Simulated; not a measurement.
The parent structure is AlN in the wurtzite structure (space group P6_3mc, No. 186; a = 3.114 Å, c = 4.983 Å). Axes: x lies along a and z along c of the hexagonal cell.

Level of theory: Kohn–Sham DFT with the PBEsol functional, run with PAW and 420 eV plane waves, spin-orbit coupling left out.

Strains are applied to the cell and any free atomic positions relax.

One change was made to it. Results:

```csv
quantity,base,after
electron mass,–,"0.31 mₑ along x, 0.30 mₑ along y, 0.29 mₑ along z (at Γ)"
energy relative to the base (free energy F),0 meV/atom,+1.8 meV/atom
shortest interatomic distance,1.891 Å,1.882 Å
band gap,4.09 eV,4.23 eV
"valence-band top at Γ (three highest levels, from the VBM)","0.00, -0.22, -0.22 eV","0.00, -0.13, -0.22 eV"
```

**Question.** Which of these changes matches the shifts?
(A) uniaxial strain ε_xx = −0.60 %
(B) uniaxial strain ε_xx = −1.20 %
(C) uniaxial strain ε_xx = −3.00 %
(D) uniaxial strain ε_xx = −2.40 %

**Answer.** B, uniaxial strain ε_xx = −1.20 %. For comparison, the band gap in the other runs: uniaxial strain ε_xx = −3.00 % gives 4.41 eV; uniaxial strain ε_xx = −0.60 % gives 4.16 eV; uniaxial strain ε_xx = −2.40 % gives 4.36 eV.

Masses are band curvatures over ±0.01 Å⁻¹ around the edge. No phonon test of stability was made.
